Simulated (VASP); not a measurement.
TlBr: transverse stress against strain

TlBr (CsCl type, Pm-3m, 29.899 Å³/atom and stress up to 0.07 GPa in the relaxed cell, cube axes along x, y and z) under a strain ε along a cube axis (axis z), the other axes held. PBEsol in VASP (plane waves, PAW), 480 eV, 8×8×8 Γ-centred mesh, Gaussian smearing 0.05 eV; ions are relaxed, or left where forces stay under 0.02 eV/Å, within the symmetry of each cell. Against the start cell, which lies near the measured one, the relaxed cell differs by -5.9 % in volume; the values below rest on it. Stress is positive for a compressed cell.

Here s stands for strain and y for stress xx.

| strain (%) | stress xx (GPa) |
|---|---|
| -1.50 | 0.37 |
| -1.00 | 0.27 |
| -0.50 | 0.16 |
| 0.00 | 0.07 |
| 0.50 | -0.03 |
| 1.00 | -0.12 |
| 1.50 | -0.21 |
| 3.00 | ? |

Task: Fit y against s with a straight line, and predict the withheld value at s = 3.00.

Result: Means: s 0, y 0.073. About the means, the sum of products is -1.3550 and the sum of squares of s is 7.0000; the slope is their ratio. Least squares gives y = 0.073 - 0.1936·s. Residuals (row less fit): 0.007, 0.003, -0.010, -0.003, -0.006, 0.001, 0.007; standard error 0.007 (degrees of freedom: 5). The slope gives the elastic constant C12 = 19.4 ± 0.3 GPa (± standard error of the fit, which holds the terms cut off). At the withheld row, y = 0.073 - 0.1936 × 3.0 = -0.508 GPa. The calculation gives -0.45 GPa, 0.058 GPa above the prediction (7.1 % of the range of y in the table). The row lies outside the fitted rows, so this is an extrapolation. From the scatter of the fitted rows alone, a prediction at this place has a standard error of 0.011 GPa, so the miss is 5.3 times that.

A polynomial of degree 2 through the 12 other runs of the series gives -0.45 there, so most of the miss is curvature that the fit leaves out. Symmetry holds both ions of the primitive cell on their sites, so any polar distortion under strain is not tested. Spin-orbit coupling is left out, which can shift these values for the heavy elements here. Rows are the converged runs of the series near zero and its far end, less any whose ions stayed unrelaxed beside relaxed ones; series whose fitted rows scatter by over a few per cent of the range, as at a crossing or softening among them, aren't shown in this form. Most that stay on the fit to the last digits aren't either.
